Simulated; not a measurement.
System: antifluorite Rb2S. Method: B3LYP (VWN-RPA form) (plane waves, PAW).

Numerical settings: plane-wave cutoff 460 eV, 6×6×6 k mesh, Fermi–Dirac smearing 0.01 eV, scalar-relativistic PAW data made under PBE.

Energies at three volumes about the minimum:

```
V (Å³/atom)  E − E_lowest (meV/atom)
-----------  -----------------------
40.000                          1.16
40.683                          0.00
42.051                          1.06
```

**Question.** Fit a parabola by hand: where is the minimum, what lattice constant follows, and what is the bulk modulus?

**Answer.** Slopes: (0.00 − 1.16)/(40.683 − 40.000) = -1.698 and (1.06 − 0.00)/(42.051 − 40.683) = 0.775 meV/Å³. Curvature E″ = 2 × (0.775 − (-1.698))/(42.051 − 40.000) = 2.412 meV/Å⁶. From the middle of the first interval, the slope vanishes at V0 = 40.3415 − (-1.698)/2.412 = 41.045 Å³/atom. B = V0 E″ = 41.045 × 2.412 meV/Å³ × 0.1602 GPa per meV/Å³ = 15.9 GPa. With 12 atoms in the cube, a = (12 × 41.045)^(1/3) = 7.897 Å. The full Birch–Murnaghan fit to all volumes gives V0 = 41.023 Å³/atom and B0 = 15.6 GPa.

Note: the volume lies 10 % above that of the published cell.
